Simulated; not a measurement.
Input:

```
CELL_PARAMETERS angstrom
      0.04540     3.09591     3.09591
      3.09591     0.04540     3.09591
      3.09591     3.09591     0.04540
ATOMIC_POSITIONS crystal
  Hg 0.99826 0.99826 0.99826
  Se 0.75174 0.75174 0.75174
```

The numbers are results of PBEsol, rigid bands (plane waves, PAW, scalar-relativistic), not measurements. Condition of this run: uniaxial stress along [111] of -1 GPa (compression positive) (the target of the relaxation). Geometry: cell and atoms relaxed with PBEsol, then loaded as said.

**Question.** Is this a good metal at this level?

**Answer.** No. No gap is resolved, and few carriers conduct, as in a semimetal or a zero-gap semiconductor. N(E_F) = 0.020 states/eV a cell at 300 K and the Drude plasma energy along each Cartesian axis is 0.24 eV (12×12×12 k-mesh), far under that of a simple or noble metal.

Spin-orbit coupling is left out; it can open or close a small gap.
